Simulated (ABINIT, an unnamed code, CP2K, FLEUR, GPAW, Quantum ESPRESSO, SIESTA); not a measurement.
**Code comparison for SrZn₂ (Imma, 6 atoms in the cell)**

Self-consistent single point.

```
CELL_PARAMETERS angstrom
     -2.31374     3.77277     3.73921
      2.31374    -3.77277     3.73921
      2.31374     3.77277    -3.73921
ATOMIC_POSITIONS crystal
  Sr 0.30347 0.05347 0.25000
  Sr 0.69653 0.94653 0.75000
  Zn 0.73249 0.66359 0.06890
  Zn 0.26751 0.33641 0.93110
  Zn 0.09469 0.66359 0.43110
  Zn 0.90531 0.33641 0.56890
```

Shared settings, as the unnamed code writes them: kpoints.mp_grid.grid = 4 4 4; scf.occupations.method = fermi_dirac; scf.occupations.width = 0.0073 Ry. Potentials and cutoffs stand in the table.

```
code                                                                                                                                 model  pressure (GPa)  largest force (eV/Å)           cutoff
----------------  ------------------------------------------------------------------------------------------------------------------------  --------------  --------------------  ---------------
CP2K                                                  LDA (Pade form), GPW, DZVP-MOLOPT-SR-GTH basis, GTH-PADE potentials (GTH_POTENTIALS)           -0.33                 0.065      grid 600 Ry
FLEUR                                                         LDA (Perdew-Zunger), all-electron FLAPW (FLEUR), scalar-relativistic valence               –                 0.066  Kmax 4.3 1/bohr
SIESTA            LDA PW92, numerical atomic orbitals DZP, PseudoDojo LDA standard norm-conserving potentials (rewritten from UPF to PSML)           -2.33                 0.352      grid 300 Ry
ABINIT                                                                                                  LDA (PW92), PAW (JTH v2.0 LDA PAW)           -0.91                 0.066            30 Ha
Quantum ESPRESSO                                                                       LDA (PZ), GBRV 1.5 ultrasoft (LDA) pseudopotentials           -1.18                 0.068            50 Ry
GPAW                                                                         LDA (Perdew-Wang 92), GPAW PAW datasets LDA (gpaw-data 1.0.1)           -0.63                 0.064           850 eV
unnamed                                                                                                LDA (PW92), PAW files made with PBE           -0.84                 0.066          default
```

Size of the force on each atom (eV/Å): Sizes of forces hide their directions.

```json
[
 {"code": "CP2K", "Sr1": "0.041", "Sr2": "0.041", "Zn3": "0.065", "Zn4": "0.065", "Zn5": "0.065", "Zn6": "0.065"},
 {"code": "FLEUR", "Sr1": "0.040", "Sr2": "0.040", "Zn3": "0.066", "Zn4": "0.066", "Zn5": "0.066", "Zn6": "0.066"},
 {"code": "SIESTA", "Sr1": "0.352", "Sr2": "0.352", "Zn3": "0.199", "Zn4": "0.199", "Zn5": "0.196", "Zn6": "0.196"},
 {"code": "ABINIT", "Sr1": "0.035", "Sr2": "0.035", "Zn3": "0.066", "Zn4": "0.066", "Zn5": "0.066", "Zn6": "0.066"},
 {"code": "Quantum ESPRESSO", "Sr1": "0.041", "Sr2": "0.041", "Zn3": "0.068", "Zn4": "0.068", "Zn5": "0.068", "Zn6": "0.068"},
 {"code": "GPAW", "Sr1": "0.049", "Sr2": "0.049", "Zn3": "0.064", "Zn4": "0.064", "Zn5": "0.064", "Zn6": "0.064"},
 {"code": "unnamed code", "Sr1": "0.039", "Sr2": "0.039", "Zn3": "0.066", "Zn4": "0.066", "Zn5": "0.066", "Zn6": "0.066"}
]
```

A dash marks a value that a program does not give, or that is left out as unsure.

The spread over the programs that give each value: pressure within 2.00 GPa; largest force within 0.288 eV/Å.

CP2K and SIESTA use small atom-centred bases, whose incompleteness enters pressures, forces and empty levels differently from a plane-wave cutoff. FLEUR treats all electrons, but the usual bases taken here (sphere radii, linearisation, local orbitals, empty states) were not tested for convergence, so the values are no reference for the others. The unnamed code's pressure is given at a fixed set of plane waves, as the other plane-wave codes print theirs. The same LDA comes in different parametrisations, which differ slightly. In the pressure, SIESTA (by 1.46) lies more than 1 GPa from the median of the plane-wave programs. In the force vectors, SIESTA (by 0.392) lies more than 0.08 eV/Å from the median of the plane-wave programs.

The shared mesh is coarse (it stands for a supercell whose shortest vector is 19 Å), so the values are not converged in it.

The starting cell comes from a database of computed structures (which also holds hypothetical and non-ambient phases and stackings), without a prior relaxation at this level. Its lattice was rescaled by a random factor within 2.5 % of one.

Left out of this page: Elk (not drawn, or without a comparable value).

Keys are those of the unnamed code.
